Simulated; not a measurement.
# Response to strain in AlN

The parent structure is AlN in the wurtzite structure (space group P6_3mc, No. 186; a = 3.1298 Å, c = 5.0173 Å). Axes: x lies along a and z along c of the hexagonal cell.

Strains are applied to the cell and any free atomic positions relax; under biaxial strain the out-of-plane vector relaxes too; under stress the whole cell relaxes.

Computed with plane-wave PAW DFT at the PBE level (unnamed code 420 eV), scalar-relativistic without spin-orbit coupling, earlier PAW set.

Notes on the quantities. electron mass: principal values; energy relative to the base: free energy F.

```tsv
variant	electron mass	shortest interatomic distance	energy relative to the base
base	0.28, 0.30, 0.30 mₑ (at Γ)	1.902 Å	0 meV/atom
biaxial strain +2.36 %, plane normal [001], relaxed out of plane	0.28 mₑ (at Γ)	1.920 Å	–
isotropic strain +2.31 %	0.25, 0.27, 0.27 mₑ (at Γ)	1.947 Å	+29 meV/atom
uniaxial strain ε_yy = +1.36 %	(withheld)	1.911 Å	+2.3 meV/atom
uniaxial strain ε_zz = −3.17 %	0.30 mₑ (at Γ)	1.886 Å	+12 meV/atom
uniaxial stress, 2 GPa tension along z	0.28, 0.30, 0.30 mₑ (at Γ)	1.903 Å	(withheld)
```

**Question.** What belongs in the blanks?

**Answer.** 
- uniaxial strain ε_yy = +1.36 %, electron mass: 0.28, 0.29, 0.29 mₑ (at Γ)
- uniaxial stress, 2 GPa tension along z, energy relative to the base: +0.4 meV/atom

The levels and masses belong to the bands next to the band gap. Effective masses come from finite differences of ±0.01 Å⁻¹. One number stands for values within 4 % of each other. Stability under load was not tested beyond the relaxation.
